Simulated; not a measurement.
The starting structures come from a database of crystals and need not be the phases stable at ambient conditions.

 Where the default PAW files enter, the runs use the earlier of the program's two default sets.

Data:

```yaml
crystal:
  lattice:
    - [4.22147, 0.00000, 0.00000]
    - [0.00000, 6.81672, 0.00000]
    - [2.11074, 0.00000, 3.65590]
  atoms:
    - { symbol: Mg, position: [0.66667, 0.50169, 0.66667] }
    - { symbol: Mg, position: [0.33333, 0.00169, 0.33333] }
    - { symbol: Se, position: [0.66667, 0.12331, 0.66667] }
    - { symbol: Se, position: [0.33333, 0.62331, 0.33333] }
```

Space group of this cell: P6_3mc, wurtzite. The cell is taken as given.

Calculation: r2SCAN (plane waves, PAW).

The current runs along the normal of the first two printed vectors; no spin-orbit coupling. Scaled by the factor s: all lengths (ions clamped). Meshes 8×6×8 and 8×6 across the current in all rows.

```csv
s,mean pressure (GPa),slowest mid-gap decay constant κ (1/Å)
0.98,3.4,0.231
1.00,0.0,0.221
1.02,-2.6,?
```

### Question
Take the slope of the slowest mid-gap decay constant κ against ln s from the two given rows, extrapolate to s = 1.02, and say what the run there gives.

### Answer
Slope = (0.231 − 0.221) / ln 0.98 = -0.495 1/Å. The line gives 0.221 + (-0.495) × ln 1.02 = 0.211 1/Å. The run gives 0.212 1/Å, which agrees with the line within the rounding of the table.
